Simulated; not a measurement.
Functionals compared on the (10-10) surface of 2H silicon carbide (a metastable polymorph) in its 1x1 cell (cut with top plane C + Si, bottom plane C + Si), relaxed from an ideal cut (the real face may reconstruct), outermost plane spacing 0.89 Å in the ideal cut, in the program (plane waves, PAW). The structure was relaxed with PBE; the other rows are single points on it, each with its references at the same level. Cutoff 420 eV (500 eV for r2SCAN). Ionisation potential less electron affinity is the bulk band gap; PBE's edges come from a band calculation, the others move with the bulk's levels on the slab's mesh. HSE06 used the coarser mesh 5x3x1.

Slab: 20 atoms, C10Si10, 11.6 Å thick at the start; k 8x5x1, smearing 0.025 eV, dipole-corrected; all atoms relaxed; held to the start's symmetry, so lower structures may exist; no spin, no spin-orbit, no U. These notes are the PBE run's.

```tsv
functional	surface energy (J/m²)	ionisation potential (eV)	electron affinity (eV)	rough cost of the single point
PBE	2.34	5.60	3.29	–
LDA	2.59	5.85	3.65	very roughly 23 core-seconds
PBEsol	…	…	…	about 20 core-seconds (a rough figure)
RPBE	2.21	5.50	3.15	around 20 core-seconds (rough)
r2SCAN	2.55	5.82	3.14	about 40 core-seconds (a rough figure)
HSE06	2.57	6.14	2.94	around 3 core-minutes (rough)
```

Some entries are withheld; supply them.


- PBEsol, surface energy (J/m²): 2.51
- PBEsol, ionisation potential (eV): 5.64
- PBEsol, electron affinity (eV): 3.48

The program is a code for electronic structure.
